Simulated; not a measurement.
Defect migration in bcc W: V-vacancy pair (V on one host W site, one W site vacant), neutral cell. The step: V and the vacancy change places (V-vacancy distance between ideal sites 2.76 Å throughout); the atom moves 2.73 Å along (0.50, 0.50, 0.49) of the unit cell; the moving atom starts with neighbours 3 W at 2.73, 2 W at 2.74, 2 W at 2.76, 3 W at 3.15, 2 W at 3.18, W at 3.22 Å and ends with 3 W at 2.73, 2 W at 2.74, 2 W at 2.76, 3 W at 3.15, 2 W at 3.18, W at 3.22 Å. DFT values are from the program (plane-wave PAW, 420 eV unless said) in a cell of 36 host sites, spin-restricted, static, with no finite-size correction. Forms of the defect that were not tried may lie lower. For the PBE band: the saddle point's order was not checked, and it lies on a symmetry element of the cell, where a band can be held.

```csv
Level,Forward barrier (eV),Cost of the band or of the saddle's single point
"CHGNet universal potential (has no charge state), its own band",0.78,-
"PBE, a 2×2×3 k-point mesh shifted by half a step, band relaxed",1.23,roughly 60 core-minutes
"PBE, a 3×3×5 k-point mesh shifted by half a step, same geometries",1.27,very roughly 4 core-minutes
"r2SCAN at 500 eV, a 2×2×3 k-point mesh shifted by half a step, same geometries",…,very roughly 4 core-minutes
```

Some entries are withheld; supply them.


- r2SCAN at 500 eV, a 2×2×3 k-point mesh shifted by half a step, same geometries, Forward barrier (eV): 1.33

The program is a code for electronic structure.
